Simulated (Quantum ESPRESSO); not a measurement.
## Worked example: self-consistent single point of PtS2 (P-3m1, 3 atoms in the cell) in Quantum ESPRESSO

Method of the run: PBE, GBRV 1.5 ultrasoft (PBE) pseudopotentials (plane waves; Quantum ESPRESSO 7.5).

This input was run:

```fortran
&control
  calculation = 'scf',
  outdir = './tmp',
  pseudo_dir = './',
  tprnfor = .true.,
  tstress = .true.,
/
&system
  ibrav = 4,
  celldm(1) = 6.76923696,
  celldm(3) = 1.4237288401,
  nat = 3,
  ntyp = 2,
  ecutwfc = 40,
  ecutrho = 320,
  occupations = 'smearing',
  smearing = 'fermi-dirac',
  degauss = 0.00147,
/
&electrons
  conv_thr = 1.0d-9,
  mixing_beta = 0.7,
/
ATOMIC_SPECIES
Pt   195.0840  pt_pbe_v1.4.uspp.F.UPF
S     32.0600  s_pbe_v1.4.uspp.F.UPF
ATOMIC_POSITIONS crystal
Pt    0.00000000    0.00000000    0.00000000
S     0.33333333    0.66666667    0.23000000
S     0.66666667    0.33333333    0.77000000
K_POINTS automatic
6 6 4  0 0 0
```

The program printed (abridged):

```
     G-vector sticks info
     --------------------
     sticks:   dense  smooth     PW     G-vecs:    dense   smooth      PW
     Sum        1015     511    151                36985    13125    2235

     bravais-lattice index     =            4
     lattice parameter (alat)  =       6.7692  a.u.
     unit-cell volume          =     382.4521 (a.u.)^3
     number of atoms/cell      =            3
     number of atomic types    =            2
     number of electrons       =        28.00
     number of Kohn-Sham states=           18
     kinetic-energy cutoff     =      40.0000  Ry
     charge density cutoff     =     320.0000  Ry
     scf convergence threshold =      1.0E-09
     mixing beta               =       0.7000
     number of iterations used =            8  plain     mixing
     Exchange-correlation=  SLA  PW   PBX  PBC
                           (   1   4   3   4   0   0   0)

     crystal axes: (cart. coord. in units of alat)
               a(1) = (   1.000000   0.000000   0.000000 )
               a(2) = (  -0.500000   0.866025   0.000000 )
               a(3) = (   0.000000   0.000000   1.423729 )

     reciprocal axes: (cart. coord. in units 2 pi/alat)
               b(1) = (  1.000000  0.577350 -0.000000 )
               b(2) = (  0.000000  1.154701  0.000000 )
               b(3) = (  0.000000 -0.000000  0.702381 )

     ./pt_pbe_v1.4.uspp.F.UPF
     Pseudo is Ultrasoft + core correction, Zval = 16.0
     Using radial grid of  985 points,  6 beta functions with:
     Q(r) pseudized with  8 coefficients,  rinner =    1.300   1.300   1.300
                                                       1.300   1.300

     ./s_pbe_v1.4.uspp.F.UPF
     Pseudo is Ultrasoft + core correction, Zval =  6.0
     Using radial grid of  907 points,  6 beta functions with:
     Q(r) pseudized with  8 coefficients,  rinner =    1.300   1.300   1.300
                                                       1.300   1.300

     atomic species   valence    mass     pseudopotential
     Pt               16.00   195.08400     Pt( 1.00)
     S                 6.00    32.06000     S ( 1.00)

     12 Sym. Ops., with inversion, found

   Cartesian axes

     site n.     atom                  positions (alat units)
         1        Pt     tau(   1) = (   0.0000000   0.0000000   0.0000000  )
         2        S      tau(   2) = (  -0.0000000   0.5773503   0.3274576  )
         3        S      tau(   3) = (   0.5000000   0.2886751   1.0962712  )

     number of k points=    24  Fermi-Dirac smearing, width (Ry)=  0.0015
                       cart. coord. in units 2pi/alat
        k(    1) = (   0.0000000   0.0000000   0.0000000), wk =   0.0138889
        k(    2) = (   0.0000000   0.0000000   0.1755952), wk =   0.0277778
        k(    3) = (   0.0000000   0.0000000  -0.3511905), wk =   0.0138889
   [... 21 lines left out ...]

     Dense  grid:    36985 G-vectors     FFT dimensions: (  40,  40,  60)

     Smooth grid:    13125 G-vectors     FFT dimensions: (  27,  27,  40)

     Initial potential from superposition of free atoms

     starting charge      27.4999, renormalised to      28.0000

     negative rho (up, down):  1.904E-01 0.000E+00

     Self-consistent Calculation

     iteration #  1     ecut=    40.00 Ry     beta= 0.70
     Davidson diagonalization with overlap
     ethr =  1.00E-02,  avg # of iterations =  3.9

     negative rho (up, down):  1.712E-01 0.000E+00

     total energy              =    -257.62219837 Ry
     estimated scf accuracy    <       2.21111309 Ry

     iteration #  2     ecut=    40.00 Ry     beta= 0.70
     Davidson diagonalization with overlap
     ethr =  7.90E-03,  avg # of iterations =  2.8

     negative rho (up, down):  1.792E-01 0.000E+00

     total energy              =    -258.13941663 Ry
     estimated scf accuracy    <       6.11344427 Ry

     iteration #  3     ecut=    40.00 Ry     beta= 0.70
     Davidson diagonalization with overlap
     ethr =  7.90E-03,  avg # of iterations =  2.0

     negative rho (up, down):  1.791E-01 0.000E+00

     total energy              =    -258.94516456 Ry
     estimated scf accuracy    <       0.07499757 Ry

   [... 5 blocks of this kind left out ...]

     iteration #  9     ecut=    40.00 Ry     beta= 0.70
     Davidson diagonalization with overlap
     ethr =  1.46E-09,  avg # of iterations =  4.2

     negative rho (up, down):  1.791E-01 0.000E+00

     total energy              =    -258.96664070 Ry
     estimated scf accuracy    <       0.00000004 Ry

     iteration # 10     ecut=    40.00 Ry     beta= 0.70
     Davidson diagonalization with overlap
     ethr =  1.26E-10,  avg # of iterations =  2.5

     negative rho (up, down):  1.791E-01 0.000E+00

     End of self-consistent calculation

          k = 0.0000 0.0000 0.0000 (  1651 PWs)   bands (ev):

   -43.5542 -43.5542 -43.3985  -5.0538  -2.0777   3.4916   3.4916   3.5082
     6.3929   6.3929   8.3736   9.0550   9.0550  10.0818  12.4404  12.4404
    14.9379  15.5940

          k = 0.0000 0.0000 0.1756 (  1615 PWs)   bands (ev):

   -43.5541 -43.5541 -43.3984  -4.9240  -2.4063   3.5021   3.5021   4.0678
     6.3825   6.3825   8.1826   8.9576   8.9576   9.5376  12.6618  12.6618
    15.1911  16.4335

   [... 22 blocks of this kind left out ...]

     the Fermi energy is    10.5519 ev

!    total energy              =    -258.96664071 Ry
     estimated scf accuracy    <          9.1E-10 Ry
     smearing contrib. (-TS)   =      -0.00000000 Ry
     internal energy E=F+TS    =    -258.96664071 Ry

     The total energy is F=E-TS. E is the sum of the following terms:
     one-electron contribution =     -99.84774733 Ry
     hartree contribution      =      64.41762674 Ry
     xc contribution           =     -73.78770565 Ry
     ewald contribution        =    -149.74881447 Ry

     convergence has been achieved in  10 iterations

     negative rho (up, down):  1.791E-01 0.000E+00

     Forces acting on atoms (cartesian axes, Ry/au):

     atom    1 type  1   force =     0.00000000    0.00000000    0.00000000
     atom    2 type  2   force =     0.00000000    0.00000000    0.02108813
     atom    3 type  2   force =    -0.00000000   -0.00000000   -0.02108813

     Total force =     0.029823     Total SCF correction =     0.000029

     negative rho (up, down):  1.791E-01 0.000E+00
          total   stress  (Ry/bohr**3)                   (kbar)     P=       44.82
   0.00028858   0.00000000   0.00000000           42.45        0.00        0.00
   0.00000000   0.00028858   0.00000000            0.00       42.45        0.00
   0.00000000   0.00000000   0.00033698            0.00        0.00       49.57

   JOB DONE.
```

The run converged in 10 iterations.

The starting cell has typed, rounded lattice constants, without a prior relaxation at this level. Its lattice was rescaled by a random factor within 2.5 % of one. With a pressure of about 4 GPa the cell is away from its equilibrium volume at this level.
